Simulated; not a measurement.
**tetragonal HfO2 (1 1 0) on alpha cristobalite (0 0 1) (film strained to the substrate, started from cuts of the bulks and a machine-learned relaxation; slabs Si8O14 and Hf8O20, which can lie off the formulas)**

A periodic stack without vacuum, tetragonal HfO2 (1 1 0) on alpha cristobalite (0 0 1) (film strained to the substrate, started from cuts of the bulks and a machine-learned relaxation; slabs Si8O14 and Hf8O20, which can lie off the formulas): substrate slab Si8O14, film Hf8O20, surface cells [[0, 1], [-1, 0]] and [[0, -1], [1, 0]], film strained by -3.4 and -0.3 %, outermost planes Si/Si and O/O as cut, which need not be the usual terminations and can put a slab off its formula.

The start was prepared with a machine-learned potential, and the result is one local minimum, with the in-plane cell held and forces under 0.04 eV/Å; the film can end far from its bulk form.

All values below come from PBE (plane waves to 420 eV, PAW). Spin–orbit coupling is left out; the runs are not spin-polarised; PBE gaps are too small against experiment. Its k-point mesh 5×5×1, Fermi–Dirac width 0.05 eV.

| Item | Value |
|---|---|
| interface area | 25.8 Å² |
| period | 26.34 Å |
| heights between the nearest atoms of the two slabs at the two interfaces | 0.65 and 0.67 Å |
| O–Si contacts across the interfaces within 1.22 times the sum of covalent radii | 4, mean 1.66 Å |
| Hf–Si contacts across the interfaces within 1.22 times the sum of covalent radii | 4, mean 3.31 Å |

```
CELL_PARAMETERS angstrom
      5.08298     0.00024    -0.03983
      0.00025     5.08220     0.13677
      1.91286     0.28032    26.34281
ATOMIC_POSITIONS crystal
  Si 0.18262 0.19200 0.16342
  Si 0.77217 0.72758 0.02609
  Si 0.70512 0.20212 0.09416
  Si 0.16937 0.67854 0.23293
  O  0.09056 0.43499 0.19898
  O  0.43989 0.28526 0.12770
  O  0.81189 0.45726 0.06007
  O  0.93697 0.11079 0.13095
  O  0.26158 0.93698 0.19848
  O  0.63009 0.94953 0.06153
  Si 0.08957 0.11663 0.44245
  Si 0.64436 0.66930 0.30254
  Si 0.60988 0.15520 0.37233
  Si 0.05509 0.60764 0.51244
  O  0.01658 0.33721 0.48403
  O  0.34397 0.21966 0.40733
  O  0.70670 0.41906 0.34020
  O  0.84055 0.06420 0.40899
  O  0.91336 0.75448 0.26977
  O  0.15335 0.83912 0.47193
  O  0.41239 0.58689 0.26685
  O  0.54457 0.91792 0.33580
  Hf 0.35237 0.34430 0.62272
  Hf 0.89702 0.80807 0.61581
  O  0.70772 0.49860 0.57891
  O  0.74574 0.70561 0.53716
  O  0.20992 0.60251 0.56368
  O  0.12105 0.10579 0.59177
  Hf 0.92142 0.41672 0.72938
  Hf 0.42668 0.86491 0.71294
  O  0.15524 0.64851 0.66475
  O  0.18007 0.17150 0.69361
  O  0.65877 0.57232 0.67875
  O  0.60426 0.04396 0.64131
  Hf 0.30716 0.48593 0.82873
  Hf 0.80301 0.93104 0.81758
  O  0.60934 0.63691 0.77874
  O  0.66632 0.11080 0.74789
  O  0.12334 0.70985 0.76553
  O  0.08400 0.21628 0.79784
  Hf 0.74660 0.42225 0.91752
  Hf 0.30322 0.87802 0.94112
  O  0.02979 0.72576 0.86728
  O  0.12956 0.24512 0.90383
  O  0.52214 0.70969 0.87980
  O  0.60915 0.23106 0.85204
  O  0.59172 0.64451 0.97892
  O  0.57257 0.13117 0.95440
  O  0.05029 0.84225 0.00076
  O  0.11797 0.42752 0.94799
```
